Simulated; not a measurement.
A structure of (BaO)1/(KF)7 rock salt (001) superlattice on KF off equilibrium:

```yaml
crystal:
  lattice:
    - [3.83252, 0.00000, 0.00000]
    - [0.00000, 3.83252, 0.00000]
    - [0.00000, 0.00000, 21.84150]
  atoms:
    - { symbol: Ba, position: [0.00000, 0.00000, 0.00000] }
    - { symbol: O, position: [0.50000, 0.50000, 0.00000] }
    - { symbol: K, position: [0.50000, 0.50000, 0.12777] }
    - { symbol: F, position: [0.00000, 0.00000, 0.12777] }
    - { symbol: K, position: [0.00000, 0.00000, 0.25185] }
    - { symbol: F, position: [0.50000, 0.50000, 0.25185] }
    - { symbol: K, position: [0.50000, 0.50000, 0.37592] }
    - { symbol: F, position: [0.00000, 0.00000, 0.37592] }
    - { symbol: K, position: [0.00000, 0.00000, 0.50000] }
    - { symbol: F, position: [0.50000, 0.50000, 0.50000] }
    - { symbol: K, position: [0.50000, 0.50000, 0.62408] }
    - { symbol: F, position: [0.00000, 0.00000, 0.62408] }
    - { symbol: K, position: [0.00000, 0.00000, 0.74815] }
    - { symbol: F, position: [0.50000, 0.50000, 0.74815] }
    - { symbol: K, position: [0.50000, 0.50000, 0.87223] }
    - { symbol: F, position: [0.00000, 0.00000, 0.87223] }
```

The numbers are results of PBE (plane waves to 420 eV, PAW), not measurements. No spin–orbit coupling. Its k-point mesh 6×6×1, Fermi–Dirac width 0.01 eV.

### Question
What forces act on the atoms (eV/Å, in the order given), and what is the pressure?

### Answer
```tsv
atom	Fx	Fy	Fz
Ba1	0.000	0.000	0.000
O2	0.000	0.000	0.000
K3	0.000	0.000	0.037
F4	0.000	0.000	-0.054
K5	0.000	0.000	0.011
F6	0.000	0.000	0.026
K7	0.000	0.000	0.000
F8	0.000	0.000	-0.002
K9	0.000	0.000	0.000
F10	0.000	0.000	0.000
K11	0.000	0.000	0.000
F12	0.000	0.000	0.002
K13	0.000	0.000	-0.011
F14	0.000	0.000	-0.026
K15	0.000	0.000	-0.037
F16	0.000	0.000	0.054
```

Pressure: 0.22 GPa.
